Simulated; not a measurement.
## Point defect C vacancy + C vacancy + Mg interstitial in diamond

All values below come from PBE, PAW (plane waves to 420 eV). The supercell holds 64 host sites (2×2×2 repeats of the unit cell), with a 2×2×2 shifted k-point sampling for the final energies. Sites at the start: the C site; C 1.55 Å away; midway between the emptied sites. Energies of charged states are corrected for periodic images (point charge plus alignment at distant sites). Dielectric constants: PBE linear response of the host. Host gap at this level: 4.13 eV. Finite-size and sampling errors can reach tenths of an eV here. Levels are measured in PBE's own, too narrow, gap. Spin–orbit coupling is left out. Each state is the lowest found from its start.

Formation energies E_f are given with the Fermi level at the valence-band maximum. Chemical conditions: host crystal and elements as references (Δμ(C) = 0.14 eV, Δμ(Mg) = 0.00 eV; Mg taken from its element, since no compound that bounds it was computed at this level; only phases computed here count, gases as isolated molecules at 0 K). Reference phases: C: graphite, Mg: hcp Mg.

```csv
charge,moment (μB),point group,largest move off a lattice site (Å),image correction with alignment (eV),"E_f, host crystal and elements as references (eV)",above the lowest spin state (eV)
+1†,"0 in all, 0.09 on one atom",–,0.16,0.15,–,0.00
0†,1.0,–,0.15,0.00,9.21,0.00
0,not spin-polarised,D3d,0.15,0.00,9.26,0.05
−1†,fractional,–,0.14,0.55,–,0.00
−2†,fractional,–,0.14,1.81,–,0.00
−2†,not spin-polarised,–,0.14,1.81,–,0.01
```

† Not settled in this cell, so no level is given: charge +1: a level filled in part; charge 0: a level filled in part; charge −1: fractional moment, a level filled in part; charge −2: fractional moment, a level filled in part. An isolated neutral defect with this even number of electrons can't hold 1 μB: that moment comes from the partial filling. The order of the spin states at charges 0 and −2, and the small energies between them, are therefore not settled either.

Point groups are those of the whole cell at tolerances of 0.03 and 0.1 Å ("near" where only the looser one holds); none is given for unsettled states.

Starting moments that weren't kept: charge +1 began with 1 μB and ended with 0.0; charge 0 began with 2 μB and ended with 1.0; charge −1 began with 1 μB and ended with 0.5; charge −2 began with 2 μB and ended with 0.5.

All states together cost around 70 core-minutes (rough).
